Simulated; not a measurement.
A 46-atom cell of Se vacancy + Se vacancy in monolayer 1H WSe2, charge 0, off equilibrium (a step of a relaxation). Level of theory: PBE, PAW (plane waves to 420 eV). 3×3×1 Γ-centred k-points, no spin polarisation. The relaxation began from host sites, with small random moves.

```
46
Lattice="13.281 0.000 0.000 -6.640 11.502 0.000 0.000 0.000 20.000" Properties=species:S:1:pos:R:3 pbc="T T T"
W      0.029     1.933    10.050
W     -1.653     4.788    10.004
Se    -0.005     3.885    11.709
Se    -0.006     3.778     8.300
W     -3.312     7.666    10.004
Se    -1.664     6.716    11.683
Se    -1.663     6.713     8.314
W     -5.038    10.535    10.016
Se    -3.334     9.599    11.622
Se    -3.369     9.586     8.357
W      3.327     1.925     9.941
Se     4.939     0.970    11.636
Se     4.999     0.902     8.332
W      1.699     4.808    10.043
Se     3.285     3.787    11.692
Se     3.370     3.821     8.290
W      0.006     7.672    10.006
Se     1.669     6.712    11.677
Se     1.660     6.718     8.325
W     -1.661    10.503     9.955
Se     0.000     9.576    11.678
Se    -0.009     9.584     8.320
W      6.634     1.916    10.006
Se     8.294     0.957    11.672
Se     8.305     0.961     8.329
W      4.978     4.799    10.006
Se     6.634     3.839    11.675
Se     6.635     3.841     8.321
W      3.318     7.668     9.991
Se     4.986     6.703    11.676
Se     4.987     6.706     8.316
W      1.661    10.549     9.993
Se     3.317     9.587    11.686
Se     3.318     9.576     8.323
W      9.952     1.918    10.000
Se    11.593     0.931    11.633
Se    11.605     1.001     8.283
W      8.296     4.800    10.002
Se     9.964     3.827    11.684
Se     9.968     3.837     8.326
W      6.634     7.674     9.999
Se     8.292     6.706    11.681
Se     8.294     6.712     8.328
W      5.030    10.513     9.986
Se     6.633     9.617    11.729
Se     6.646     9.578     8.262
```

Problem. Which atoms (counted from 1) feel the largest forces, and how much energy is released by the end of this relaxation?

Solution. 
| atom | Fx | Fy | Fz | size (eV/Å) |
|---|---|---|---|---|
| W11 | -1.76 | -0.85 | 0.55 | 2.03 |
| W8 | 0.17 | 1.83 | -0.37 | 1.87 |
| W14 | -0.67 | -1.04 | -1.37 | 1.85 |
| W1 | 0.95 | -0.95 | -0.79 | 1.55 |
| W20 | -0.45 | 0.78 | 1.06 | 1.39 |
| Se37 | 0.87 | -0.31 | 0.82 | 1.23 |
Relaxation lowers the energy by 1.69 eV.
